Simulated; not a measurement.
The reference is SnF$_{4}$ (space group I4/mmm, No. 139; a = 4.105 Å, c = 8.177 Å; layered, stacked along the Cartesian z axis). Axes: x, y, z lie along a, b, c of the conventional cell.

Computed with DFT with PBEsol, PAW potentials and a 420 eV plane-wave cutoff, no spin-orbit coupling.

Now apply this change: uniaxial strain ε_yy = +0.55 %, all other strain components held at zero, atoms relaxed at fixed cell.

### Question
Predict the stress tensor and what it implies for the stiffness.

### Answer
Stress of the strained cell less that of the base (GPa, compression positive):
```
  -0.04    0.00    0.00
   0.00   -1.41    0.00
   0.00    0.00   -0.01
```

Then −Δσ_ii/ε with ε = 0.0055 gives relaxed-ion elastic constants: C22 ≈ 256 GPa.

Stability against distortions was not tested. No dispersion term is included in the PBEsol runs.
